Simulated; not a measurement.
## Cubic perovskite RbZnF3

Calculation: PBE (plane waves, PAW).

Numerical settings: plane-wave cutoff 520 eV, 8×8×8 k mesh, Fermi–Dirac smearing 0.01 eV, scalar-relativistic PAW data made under PBE.

Cell: measured lattice: a = b = c = 4.1220 Å, α = β = γ = 90.00°.

| Property | Result |
|---|---|
| band gap | 3.84 eV |
| smallest direct gap on the k points sampled | 5.23 eV |

Note: cell and atoms aren't relaxed at this level (pressure 3.6 GPa).

Spin–orbit coupling is not included.

The computed numbers hold no vibrational or temperature effects.
